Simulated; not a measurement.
The reference is TiB$_{2}$ (space group P6/mmm, No. 191; a = 3.032 Å, c = 3.224 Å). Axes: x lies along a and z along c of the hexagonal cell.

All numbers come from PBE, scalar-relativistic without spin-orbit coupling.

Strains are applied to the cell and any free atomic positions relax; under biaxial strain the out-of-plane vector relaxes too.

One change was made to it. Results:

```json
[
 {"quantity": "pressure (mean of the normal stresses, compression positive)", "base": "0.0 GPa", "after": "0.1 GPa"},
 {"quantity": "shortest interatomic distance", "base": "1.751 Å", "after": "1.751 Å"},
 {"quantity": "band gap", "base": "zero", "after": "zero"}
]
```

Problem. What was done to the base?
A. isotropic strain +3.48 %
B. biaxial strain +0.84 %, plane normal [001], relaxed out of plane
C. biaxial strain −0.84 %, plane normal [001], relaxed out of plane
D. tensor shear ε_yz = −0.99 %

Solution. D, tensor shear ε_yz = −0.99 %. For comparison, the pressure in the other runs: biaxial strain −0.84 %, plane normal [001], relaxed out of plane gives 3.9 GPa; biaxial strain +0.84 %, plane normal [001], relaxed out of plane gives -3.6 GPa; isotropic strain +3.48 % gives -21.5 GPa.

Without a gap, meshes like the base's 18×18×14 leave anisotropic stresses uncertain by several tenths of a GPa, and small strain energies with them. Stability against distortions was not tested. All final runs are without spin polarisation.
